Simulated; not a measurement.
# B on the C site + 1 H (diamond host)

These are PBE, PAW (plane waves to 420 eV) values and carry that method's errors. Cell and caveats: 64-site cell; 2×2×2 shifted k-points; start: the C site; H antibonding at the dopant; not converged in cell size.

Neighbours after relaxation, in Å: of the B atom: H 1.20, C 1.54, C 1.54, C 1.62, C 1.83; of the H atom: C 1.16, B 1.20, C 1.54, C 1.86, C 1.86.

Formation energies E_f are those of the neutral cell. Chemical conditions: impurity bounded by its compound with the host (Δμ(C) = 0.14 eV, Δμ(H) = -0.35 eV, Δμ(B) = -0.16 eV, bounded by CH4 molecule, B4C (Cm); only phases computed here count, gases as isolated molecules at 0 K). Reference phases: B: alpha boron, C: graphite, H: H2 molecule in a box.

```tsv
charge	moment (μB)	point group	largest move off a lattice site (Å)	E_f, impurity bounded by its compound with the host (eV)
0	not spin-polarised	Cs	0.16	3.46
```

Point groups are those of the whole cell at tolerances of 0.03 and 0.1 Å ("near" where only the looser one holds); none is given for unsettled states.

No other site or start that was run ended lower by more than 0.1 eV.
